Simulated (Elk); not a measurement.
# Short convergence ladders for Sn (R-3m, 2 atoms in the cell)

```
Sn
1.0
    0.00000     3.25423     3.25423
    3.25423     0.00000     3.25423
    3.25423     3.25423     0.00000
Sn
2
Direct
  0.00443   0.00443   0.00443
  0.25000   0.25000   0.25000
```

Base method: PBE, all-electron FP-LAPW, Elk's shipped species files, LAPW+lo basis in Elk.

Base settings: xctype = 20; rgkmax = 8; stype = 3; swidth = 0.000734986 Ha; ngridk = 3 3 3; gmaxvr = 14 1/bohr; nxoapwlo = 1; rmtscf = 0.95.

**Shifted k-point meshes**

In this ladder: vkloff = 0.5 0.5 0.5.

Only quantities that move along the ladder and can be compared are tabulated.

```csv
ngridk,free energy less the last step's (meV/atom)
2 2 2,88.23
4 4 4,5.40
6 6 6,0.42
7 7 7,0.00
```

Coarsest ngridk that holds the free energy within 2 meV/atom of the last step, with all finer ones: 6 6 6; the step before is off by 5.4 meV/atom.

**The k-point mesh at a smearing width of 0.3 eV**

In this ladder: swidth = 0.0110248 Ha.

Only quantities that move along the ladder and can be compared are tabulated.

| ngridk | free energy less the last step's (meV/atom) |
|---|---|
| 3 3 3 | 233.83 |
| 5 5 5 | 20.99 |
| 7 7 7 | 3.16 |
| 8 8 8 | 0.00 |

Coarsest ngridk that holds the free energy within 5 meV/atom: not settled: the last two steps still differ by 3.2 meV/atom, over half the tolerance, so the ladder does not show it.

On the base run: the starting cell has typed, rounded lattice constants, without a prior relaxation at this level. Its lattice was rescaled by up to half a per cent. One atom was moved a little off its site on purpose. Values depend on the basis (sphere radii, cutoffs, local orbitals), which need not be converged. Without a gap this mesh is coarse (it stands for a supercell whose shortest vector is 14 Å).
